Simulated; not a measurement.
Take TiN in the rock salt structure (space group Fm-3m, No. 225; a = 4.247 Å; relaxed with 0.1 eV smearing) as the base. Axes: x, y, z lie along the cube axes.

(Cell as relaxed with PBE.)

Levels (PAW, earlier PAW set): PBE (420 eV, no spin-orbit coupling); r2SCAN (500 eV, without spin-orbit coupling).

Each level relaxes its own structure.

```csv
base,PBE,r2SCAN
volume per atom,9.58 Å³,9.49 Å³
lattice parameter a,4.247 Å,4.234 Å
band gap,zero,zero
```

Now apply this change: uniaxial stress, 8 GPa compression along x; all other stress components relax to zero.

```json
[
 {"quantity": "secant Young's modulus along x", "PBE": "580 GPa", "r2SCAN": "___"},
 {"quantity": "energy relative to the base (free energy F)", "PBE": "+3.2 meV/atom", "r2SCAN": "___"},
 {"quantity": "volume per atom", "PBE": "9.49 Å³", "r2SCAN": "___"}
]
```

Predict the r2SCAN column.


- secant Young's modulus along x, r2SCAN: 610 GPa
- energy relative to the base (free energy F), r2SCAN: +3.0 meV/atom
- volume per atom, r2SCAN: 9.41 Å³

PBE's secant Young's modulus along x lies 35.0 GPa below r2SCAN's; PBE's volume per atom lies 0.085 Å³ above r2SCAN's (0.9 %). Neither level is exact; r2SCAN is the comparison here, not a measurement.

Load acts through the strain it causes; cell and atoms are relaxed under it. Beyond what the load breaks, stability against distortions was not tested. The final runs are not spin-polarised. An odd electron count without spin: TiN.
